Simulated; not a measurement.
Start from AlSb in the zinc blende structure (space group F-43m, No. 216; a = 6.1772 Å).

Levels (PAW): r2SCAN (500 eV, no spin-orbit coupling); HSE06 (420 eV, spin-orbit coupling left out).

The geometry is relaxed with r2SCAN.

- r2SCAN lowest conduction level above the VBM at special points = X 1.53 eV; L 1.69 eV; U 2.00 eV; Γ 2.03 eV

With HSE06 at the same geometry, the lowest conduction level above the VBM at special points becomes X 1.80 eV; L 1.94 eV; U 2.28 eV; Γ 2.24 eV (r2SCAN: X 1.53 eV; L 1.69 eV; U 2.00 eV; Γ 2.03 eV).

Single points use the geometry relaxed with r2SCAN. The hybrid gap comes from the SCF mesh plus the semilocal run's edge points and a few special points and is an upper bound. The levels and masses belong to the bands next to the band gap. No phonon test of stability was made.
